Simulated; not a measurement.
Start of a relaxation of (SiC)1/(GaN)3 zinc blende (110) superlattice on GaN (GaN held in this type, which need not be the stable form):

```xyz
8
Lattice="3.2163 0.0000 0.0000 0.0000 4.5485 0.0000 0.0000 0.0000 6.3305" Properties=species:S:1:pos:R:3 pbc="T T T"
Si     0.0000     0.0000     0.0000
C      1.6082     1.1371     0.0000
Ga     1.6082     2.2743     1.5571
N      0.0000     3.4114     1.5571
Ga     0.0000     0.0000     3.1653
N      1.6082     1.1371     3.1653
Ga     1.6082     2.2743     4.7734
N      0.0000     3.4114     4.7734
```

Calculation: PBE (plane waves to 420 eV, PAW). Spin–orbit coupling is left out. Its k-point mesh 7×5×4, Fermi–Dirac width 0.01 eV.

Held fixed: cell quantities a, b, angles; free forces relaxed under 0.02 eV/Å.

What does it relax into, and how much energy is released?

The energy falls by 0.483 eV, and the end has space group Pmm2, which the start had and the run cannot lower.

```xyz
8
Lattice="3.2163 0.0000 0.0000 0.0000 4.5485 0.0000 0.0000 0.0000 6.3168" Properties=species:S:1:pos:R:3 pbc="T T T"
Si     0.0000    -0.0287     0.0000
C      1.6082     0.9605     0.0000
Ga     1.6082     2.2588     1.5183
N      0.0000     3.4729     1.4926
Ga     0.0000     0.0544     3.1584
N      1.6082     1.1960     3.1584
Ga     1.6082     2.2588     4.7985
N      0.0000     3.4729     4.8242
```
